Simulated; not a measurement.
# P on the Al site (broken-bond start) (zinc-blende AlP host)

These are PBE, PAW (plane waves to 420 eV) values and carry that method's errors. Cell: 64 sites, 2×2×2; final energies on a 2×2×2 shifted mesh. Sites at the start: the Al site; started 0.95 Å off site, one bond broken. Finite-size correction: monopole term and site-potential alignment. Dielectric constants: PBE linear response of the host. Host gap at this level: 1.63 eV. Finite-size and sampling errors can reach tenths of an eV here. The semilocal functional narrows the gap, so deep levels can fall outside it. Spin–orbit coupling is left out. Each state is the lowest found from its start.

Formation energies E_f are given with the Fermi level at the valence-band maximum. Chemical conditions: Al-rich (Δμ(Al) = 0.00 eV, Δμ(P) = -1.26 eV; only phases computed here count, gases as isolated molecules at 0 K); P-rich (Δμ(Al) = -1.26 eV, Δμ(P) = 0.00 eV; only phases computed here count, gases as isolated molecules at 0 K). Reference phases: Al: fcc Al, P: black phosphorus.

```json
[
 {"charge": "+1", "moment (μB)": "1.0", "largest move off a lattice site (Å)": "0.04", "image correction with alignment (eV)": "0.19", "E_f, Al-rich (eV)": "3.16", "E_f, P-rich (eV)": "0.63"},
 {"charge": "0", "moment (μB)": "not spin-polarised", "largest move off a lattice site (Å)": "1.28", "image correction with alignment (eV)": "0.00", "E_f, Al-rich (eV)": "4.35", "E_f, P-rich (eV)": "1.82"},
 {"charge": "−1*", "moment (μB)": "1.0", "largest move off a lattice site (Å)": "0.34", "image correction with alignment (eV)": "–", "E_f, Al-rich (eV)": "–", "E_f, P-rich (eV)": "–"}
]
```

* The (0/−1) level comes out above the conduction-band edge at this level of theory, so charge −1 isn't stable for any Fermi level in the gap, and no formation energy is given for it. The added electron still distorts the defect: one P–P bond stretches to 2.70 Å, against 2.38 Å for the other three.

Not the lowest form: the same atoms on another site or from another start ended lower, by 0.12 eV at charge 0. At charge +1 the P atom went back to the Al site, so the level below joins the on-site +1 state to the broken-bond neutral state. Charge +2, which the on-site form takes for Fermi levels below 0.72 eV, wasn't run from this start.

Transition levels above the valence-band maximum: ε(+1/0) = 1.19 eV.
